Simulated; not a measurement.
Cell and atoms of silicon, Ga on a Si site: The frame is taken from a snapshot of dynamics held at 100 K (mean kinetic temperature of the stretch 101 K), run with the CHGNet potential and a short-range wall. The name is that of the starting crystal, which the dynamics can distort; the cell is held at a set size, which can lie a per cent or two off the relaxed lattice, and any defect was built in by hand and is neutral. The stretch lasted under a few ps.

```
CELL_PARAMETERS angstrom
     11.00826     0.00000     0.00000
      0.00000    11.00826     0.00000
      0.00000     0.00000    11.00826
ATOMIC_POSITIONS crystal
  Si 0.99806 0.00393 0.25263
  Si 0.12468 0.36743 0.12780
  Si 0.00395 0.25436 0.99491
  Si 0.13066 0.12067 0.37380
  Si 0.25515 0.99613 0.99415
  Si 0.37037 0.37788 0.38636
  Si 0.25755 0.24851 0.24832
  Si 0.37446 0.12053 0.12364
  Si 0.99612 0.99928 0.75536
  Si 0.12778 0.37388 0.63232
  Si 0.99598 0.24336 0.50509
  Si 0.12766 0.12655 0.87099
  Si 0.25830 0.00062 0.49399
  Si 0.37523 0.37999 0.88227
  Si 0.25770 0.25295 0.74664
  Si 0.38199 0.12696 0.62358
  Si 0.99479 0.49411 0.24918
  Si 0.11749 0.87606 0.11659
  Si 0.00259 0.73736 0.99735
  Si 0.12049 0.61994 0.37793
  Si 0.24675 0.49900 0.00555
  Si 0.37456 0.87679 0.36495
  Si 0.25030 0.75291 0.24685
  Si 0.37727 0.62557 0.12546
  Si 0.00386 0.49857 0.75258
  Si 0.12831 0.88147 0.62386
  Si 0.00169 0.74955 0.50168
  Si 0.13177 0.62509 0.87314
  Si 0.24391 0.49878 0.50331
  Si 0.37292 0.86606 0.86578
  Si 0.24532 0.74636 0.74486
  Si 0.37265 0.62854 0.61539
  Si 0.50478 0.00355 0.24910
  Si 0.62426 0.37444 0.12084
  Si 0.49691 0.25690 0.00417
  Si 0.62385 0.12283 0.37692
  Si 0.74799 0.99809 0.99686
  Si 0.88149 0.36830 0.37604
  Si 0.74257 0.24861 0.25334
  Si 0.87180 0.12878 0.12491
  Si 0.49609 0.99703 0.74465
  Si 0.62632 0.38034 0.63743
  Si 0.51024 0.25671 0.50621
  Si 0.61778 0.11509 0.87828
  Si 0.75066 0.00112 0.49974
  Si 0.87041 0.38272 0.87945
  Si 0.75206 0.24353 0.75814
  Si 0.87657 0.11949 0.63085
  Si 0.49822 0.49515 0.25097
  Si 0.62687 0.88130 0.12088
  Si 0.49547 0.75761 0.99076
  Si 0.62271 0.62841 0.37034
  Si 0.74911 0.50221 0.99668
  Si 0.87489 0.86975 0.37966
  Si 0.73934 0.74504 0.24490
  Si 0.87535 0.61979 0.12075
  Si 0.49664 0.50326 0.75141
  Si 0.62522 0.87745 0.61822
  Si 0.50123 0.75282 0.49696
  Si 0.62355 0.63292 0.87439
  Ga 0.75279 0.50655 0.50206
  Si 0.87619 0.87031 0.87464
  Si 0.74618 0.75044 0.75230
  Si 0.88020 0.63245 0.63969
```

Level of theory: PBE, scalar-relativistic without spin-orbit coupling (plane waves to 420 eV, PAW). Sampling: a 2×2×2 Γ-centred mesh; Fermi-Dirac width 0.02 eV; collinear spin, started from a total moment of 1 μB (the moments died out).

**Question.** What static pressure (without the ions' kinetic part) does the frame have on this sampling and cutoff?

**Answer.** -1.18 GPa

**Question.** List the forces that the calculation returns.

**Answer.** 
```csv
atom,Fx,Fy,Fz
Si1,-0.20,-0.60,-0.38
Si2,0.16,0.66,0.02
Si3,-0.64,-0.43,0.38
Si4,-0.34,0.69,0.19
Si5,-0.66,-0.01,-0.04
Si6,0.78,-0.62,-0.88
Si7,-0.50,-0.02,0.64
Si8,0.42,0.39,-0.10
Si9,0.86,-0.28,-0.29
Si10,-0.61,-0.33,-0.71
Si11,1.16,0.14,-0.24
Si12,0.23,0.04,0.07
Si13,-0.16,0.06,0.57
Si14,-0.26,0.01,-0.61
Si15,-0.02,-0.31,0.68
Si16,-0.32,0.17,-0.50
Si17,0.61,0.01,0.00
Si18,0.49,-0.01,0.62
Si19,-0.29,0.99,-0.12
Si20,0.19,0.42,-0.73
Si21,0.20,0.18,0.08
Si22,0.53,-0.13,0.64
Si23,-0.79,-0.48,-0.16
Si24,-0.07,0.05,-0.22
Si25,-0.29,0.33,0.35
Si26,-0.27,-0.14,-0.19
Si27,0.03,0.07,0.60
Si28,-0.34,-0.83,0.21
Si29,-0.07,0.25,0.03
Si30,-0.37,0.96,-0.28
Si31,0.32,0.32,-0.44
Si32,0.23,-0.34,0.69
Si33,-0.40,-0.32,-0.24
Si34,0.28,0.33,0.77
Si35,0.07,-1.30,-0.52
Si36,0.04,0.52,0.31
Si37,0.87,0.22,0.21
Si38,-1.05,0.11,0.17
Si39,0.82,0.31,-0.34
Si40,0.11,-0.05,-0.24
Si41,0.30,-0.25,0.28
Si42,0.62,-0.41,-0.29
Si43,-0.55,-0.17,-0.10
Si44,0.05,1.01,-0.18
Si45,0.34,-0.14,-0.03
Si46,0.80,-1.03,-0.74
Si47,-0.55,0.36,-0.06
Si48,-0.62,0.38,-0.21
Si49,-0.07,0.46,0.12
Si50,-0.50,-0.69,0.06
Si51,0.61,-0.65,1.41
Si52,-0.35,-0.77,0.42
Si53,-0.75,0.37,0.39
Si54,-0.39,0.19,-0.89
Si55,1.26,0.73,-0.19
Si56,-0.41,0.19,0.66
Si57,-0.19,0.35,0.10
Si58,0.00,-0.27,0.63
Si59,-0.33,0.12,-0.66
Si60,-0.32,-0.76,0.11
Ga61,0.22,-0.18,0.11
Si62,-0.27,-0.13,0.48
Si63,0.26,0.71,-0.43
Si64,0.09,-0.42,-0.98
```
(forces in eV/Å)
